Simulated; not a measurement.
# AlAs: response to strain

Take AlAs in the zinc blende structure (space group F-43m, No. 216; a = 5.728 Å) as the base. Axes: x, y, z lie along the cube axes.

Strains are applied to the cell and any free atomic positions relax; under stress the whole cell relaxes.

Computed with an electronic-structure code, PBE, PAW, cutoff 420 eV, no spin-orbit coupling, earlier PAW set.

```csv
case,smallest direct gap,shortest interatomic distance,gap character
base,1.78 eV,2.480 Å,–
uniaxial strain ε_xx = −2.15 %,1.88 eV,2.463 Å,"indirect, Γ → M"
"uniaxial stress, 2 GPa compression along x",1.73 eV,2.473 Å,"indirect, Γ → M"
tensor shear ε_yz = +2.10 %,___,___,"indirect, Γ → X"
"uniaxial stress, 0.5 GPa compression along z",1.77 eV,2.478 Å,"indirect, Γ → M"
```

Complete the table.


- tensor shear ε_yz = +2.10 %, smallest direct gap: 1.56 eV
- tensor shear ε_yz = +2.10 %, shortest interatomic distance: 2.466 Å

Stability under load was not tested beyond the relaxation. Labels are those of the standard path for the cell's own space group.
